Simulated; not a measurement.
ZrAl3 (I4/mmm, No. 139), treated with r²SCAN (plane waves, PAW).

Settings: plane-wave cutoff 560 eV, 20×20×20 k mesh, Fermi–Dirac smearing 0.05 eV, scalar-relativistic PAW data made under PBE.

The cell is scaled about its equilibrium volume:

Shape and atoms are relaxed at each volume.

| V (Å³/atom) | P (GPa) | c (Å) | a (Å) |
|---|---|---|---|
| 16.542 | 4.87 | 16.971 | 3.949 |
| 16.887 | 2.31 | 17.099 | 3.975 |
| 17.232 | 0.00 | 17.223 | 4.001 |
| 17.576 | -2.10 | 17.347 | 4.026 |
| 17.921 | -3.99 | 17.470 | 4.051 |

Note: the bulk modulus comes from volumes at which shape and atoms were relaxed.
